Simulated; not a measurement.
H on the 1x1 (0001) surface of WC-type MoN (cut with top plane N), one in a 2x2 cell, energies for each (28.6 Å²). Energies are against ½ H2(g), without zero-point or thermal terms; each row is named by its start.

Host crystal: WC-type MoN, a metal or without a clear band gap (PBE).

Computed with PBE (plane waves to 420 eV, PAW).

Slab: 29 atoms, 8.0 Å thick at the start under the adsorbate (thin: gaps and levels are the slab's own); k 6x6x1, smearing 0.1 eV, dipole-corrected; 12 atoms held, the rest relaxed; each run with such symmetry as its start has; no spin, no spin-orbit, no U, no dispersion correction.

A negative adsorption energy means that the adsorbate is more stable on the surface than in its reference. Heights count from the host atoms within 0.3 Å of the top one.

```json
[
 {"starting site": "top N", "E_ads (eV)": "-1.63", "height (Å)": "…", "nearest host atom (Å)": "N 1.02", "bonded to": "N", "Δ work function (eV)": "-1.34", "lateral drift (Å)": "0.0"},
 {"starting site": "over Mo at depth 1.1 Å", "E_ads (eV)": "…", "height (Å)": "0.54", "nearest host atom (Å)": "N 1.72", "bonded to": "Mo", "Δ work function (eV)": "-0.47", "lateral drift (Å)": "0.0"},
 {"starting site": "hollow N-N-N", "E_ads (eV)": "1.01", "height (Å)": "…", "nearest host atom (Å)": "N 1.63", "bonded to": "3 N (stretched; nearest Mo at 2.41 Å)", "Δ work function (eV)": "-0.33", "lateral drift (Å)": "0.0"},
 {"starting site": "bridge N-N (span 2.9 Å)", "E_ads (eV)": "0.16", "height (Å)": "0.55", "nearest host atom (Å)": "N 1.39", "bonded to": "2 N (stretched; nearest Mo at 2.04 Å)", "Δ work function (eV)": "-0.40", "lateral drift (Å)": "0.0"}
]
```

### Question
Complete the blanks.

### Answer

- top N, height (Å): 1.08
- over Mo at depth 1.1 Å, E_ads (eV): 0.91
- hollow N-N-N, height (Å): 0.51
